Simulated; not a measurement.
Band offsets of ZnO less AlN at a (10-10) junction, both in the wurtzite type on the lattice of GaN, plain interfaces, from a 4/4 superlattice relaxed at PBE. Every level ran on that geometry; hybrids on coarser meshes.

Methods: PBE (plane waves to 420 eV, PAW); r2SCAN (plane waves to 500 eV, PAW); HSE06 (plane waves to 420 eV, PAW); HSE06 with spin-orbit coupling (plane waves to 420 eV, PAW). Geometries and values that name no level are of the first. Values not marked SOC have no spin–orbit coupling; PBE gaps are too small against experiment. Its k-point mesh 7×5×1, Fermi–Dirac width 0.01 eV. HSE06 ran on meshes of its own (6×4×4, 5×3×1, 5×3×3); its edges and gaps are taken over the mesh and over extra points off it, mostly where PBE has its edges.

```tsv
level	valence offset (eV)	conduction offset (eV)	alignment
PBE	-0.14	-2.86	–
r2SCAN	-0.20	-3.11	–
HSE06 edges, PBE line-up	?	?	–
HSE06	?	?	–
HSE06+SOC	?	?	–
```

Fill in the missing entries.


- HSE06 edges, PBE line-up, valence offset (eV): -0.49
- HSE06 edges, PBE line-up, conduction offset (eV): -2.84
- HSE06, valence offset (eV): -0.60
- HSE06, conduction offset (eV): -2.94
- HSE06+SOC, valence offset (eV): -0.59
- HSE06+SOC, conduction offset (eV): -2.94

Against the last row, PBE's valence offset differs by +0.45 eV and its conduction offset by +0.08 eV (PBE less that row).
